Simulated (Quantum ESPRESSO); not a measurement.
```yaml
crystal:
  lattice:
    - [0.00000, 2.16226, 2.16226]
    - [2.16226, 0.00000, 2.16226]
    - [2.16226, 2.16226, 0.00000]
  atoms:
    - { symbol: Be, position: [0.75000, 0.75000, 0.75000] }
    - { symbol: Be, position: [0.25000, 0.25000, 0.25000] }
    - { symbol: C, position: [0.00000, 0.00000, 0.00000] }
```

Method of the run: PBE, PSlibrary PAW (PBE) pseudopotentials (plane waves; Quantum ESPRESSO 7.5).

The set-up and first iterations of a Quantum ESPRESSO log for Be2C (Fm-3m, 3 atoms in the cell):

```
     file Be.pbe-n-kjpaw_psl.1.0.0.UPF: wavefunction(s)  2S 2P renormalized
     file C.pbe-n-kjpaw_psl.1.0.0.UPF: wavefunction(s)  2S 2P renormalized
     Message from routine setup:
     using ibrav=0 with symmetry is DISCOURAGED, use correct ibrav instead
     G-vector sticks info
     --------------------
     sticks:   dense  smooth     PW     G-vecs:    dense   smooth      PW
     Sum         835     421    139                15665     5601    1037

     bravais-lattice index     =            0
     lattice parameter (alat)  =       5.7786  a.u.
     unit-cell volume          =     136.4418 (a.u.)^3
     number of atoms/cell      =            3
     number of atomic types    =            2
     number of electrons       =         8.00
     number of Kohn-Sham states=            8
     kinetic-energy cutoff     =      45.0000  Ry
     charge density cutoff     =     360.0000  Ry
     scf convergence threshold =      1.0E-10
   [... lines left out ...]

     ./C.pbe-n-kjpaw_psl.1.0.0.UPF
     Pseudo is Projector augmented-wave + core cor, Zval =  4.0
     Shape of augmentation charge: PSQ
     Using radial grid of 1073 points,  4 beta functions with:
     Q(r) pseudized with 0 coefficients

     atomic species   valence    mass     pseudopotential
     Be                2.00     9.01220     Be( 1.00)
     C                 4.00    12.01100     C ( 1.00)

     48 Sym. Ops., with inversion, found

   Cartesian axes

     site n.     atom                  positions (alat units)
         1        Be     tau(   1) = (   1.0606602   1.0606602   1.0606602  )
         2        Be     tau(   2) = (   0.3535534   0.3535534   0.3535534  )
         3        C      tau(   3) = (   0.0000000   0.0000000   0.0000000  )

     number of k points=    16  Fermi-Dirac smearing, width (Ry)=  0.0007
                       cart. coord. in units 2pi/alat
        k(    1) = (   0.0000000   0.0000000   0.0000000), wk =   0.0092593
        k(    2) = (   0.1178511   0.1178511  -0.1178511), wk =   0.0740741
        k(    3) = (   0.2357023   0.2357023  -0.2357023), wk =   0.0740741
   [... 13 lines left out ...]

     Dense  grid:    15665 G-vectors     FFT dimensions: (  36,  36,  36)

     Smooth grid:     5601 G-vectors     FFT dimensions: (  25,  25,  25)

     Initial potential from superposition of free atoms

     starting charge       7.9997, renormalised to       8.0000
     Self-consistent Calculation

     iteration #  1     ecut=    45.00 Ry     beta= 0.70

     total energy              =     -32.02854793 Ry
     estimated scf accuracy    <       0.24541758 Ry

     iteration #  2     ecut=    45.00 Ry     beta= 0.70

     total energy              =     -32.11798712 Ry
     estimated scf accuracy    <       0.07981237 Ry

     iteration #  3     ecut=    45.00 Ry     beta= 0.70

     total energy              =     -32.13020147 Ry
     estimated scf accuracy    <       0.00323763 Ry
```

Task: How does the run end?

Result: The run converged in 27 iterations. Convergence of the loop says nothing yet on basis, mesh or lower states. It ends on: free energy E − TS -437.2089 eV; top of the valence band (on the code's own zero) 9.61 eV; gap on the k-point mesh 1.17 eV; pressure -0.13 GPa. The log goes on:

```
   [... 22 blocks of this kind left out ...]

     iteration # 26     ecut=    45.00 Ry     beta= 0.70

     total energy              =     -32.13426332 Ry
     estimated scf accuracy    <          7.7E-09 Ry

     iteration # 27     ecut=    45.00 Ry     beta= 0.70
     End of self-consistent calculation

     the Fermi energy is    10.5055 ev

!    total energy              =     -32.13426332 Ry
     estimated scf accuracy    <          1.2E-11 Ry
     smearing contrib. (-TS)   =      -0.00000000 Ry
     internal energy E=F+TS    =     -32.13426332 Ry

     convergence has been achieved in  27 iterations

     Forces acting on atoms (cartesian axes, Ry/au):

     atom    1 type  1   force =     0.00000000    0.00000000   -0.00000000
   [... zero for the other atoms too ...]

     Total force =     0.000000     Total SCF correction =     0.000000

          total   stress  (Ry/bohr**3)                   (kbar)     P=       -1.34
  -0.00000911   0.00000000   0.00000000           -1.34        0.00        0.00
   0.00000000  -0.00000911   0.00000000            0.00       -1.34        0.00
   0.00000000   0.00000000  -0.00000911            0.00        0.00       -1.34

   JOB DONE.
```

For comparison: a first run was changed to give this one (K_POINTS: automatic 9 9 9 1 1 1 → automatic 6 6 6 0 0 0), and from it to this one the free energy rises by 2.0 meV/atom, the pressure hardly changes (-0.11 to -0.13 GPa) and the gap on the mesh goes from 1.514 to 1.170 eV.

The starting cell comes from a database of computed structures (which also holds hypothetical and non-ambient phases and stackings), without a prior relaxation at this level.

The run was DFT, PBE, plane waves, PSlibrary PAW (PBE) pseudopotentials. Main settings of its input:

- ecutwfc: 45 Ry
- ecutrho: 360 Ry
- occupations: smearing
- smearing: fd
- degauss: 0.000734986 Ry
- potentials: {Be: Be.pbe-n-kjpaw_psl.1.0.0.UPF, C: C.pbe-n-kjpaw_psl.1.0.0.UPF}
- K_POINTS: automatic 6 6 6 0 0 0
- conv_thr: 1e-10 Ry
